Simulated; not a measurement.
Base system: GeSe (space group P6_3mc, No. 186; a = 4.711 Å, c = 5.693 Å; a hypothetical phase, not in the database extracts checked).

Computed with PBEsol (plane waves to 420 eV, PAW, no spin-orbit coupling).

One change was made to it. Results:

```json
[
 {"quantity": "band gap", "base": "0.57 eV", "after": "0.70 eV"},
 {"quantity": "volume per atom", "base": "27.36 Å³", "after": "28.07 Å³"}
]
```

Question: Name the change that was made.
A) pressure 30 GPa
B) pressure 9 GPa
C) pressure −2 GPa
D) pressure 2.1 GPa
E) pressure −1 GPa

Answer: E, pressure −1 GPa. For comparison, the band gap in the other runs: pressure 30 GPa gives zero; pressure 9 GPa gives zero; pressure 2.1 GPa gives 0.25 eV; pressure −2 GPa gives 0.86 eV.

The mesh was chosen for an insulator and is coarse for the gapless case. Load acts through the strain it causes; cell and atoms are relaxed under it. Whether these cells are dynamically stable was not tested. No other phases were tried under pressure. All final runs are without spin polarisation. Along this pressure series the polar P6_3mc structure turns into the centrosymmetric P6_3/mmc one between pressure 4.5 GPa and pressure 9 GPa; the cells at 9 GPa and 30 GPa have that higher symmetry. The zero or small gap of GeSe under pressure 9 GPa and GeSe under pressure 2.1 GPa can change with the level of theory.

The program is a first-principles code.
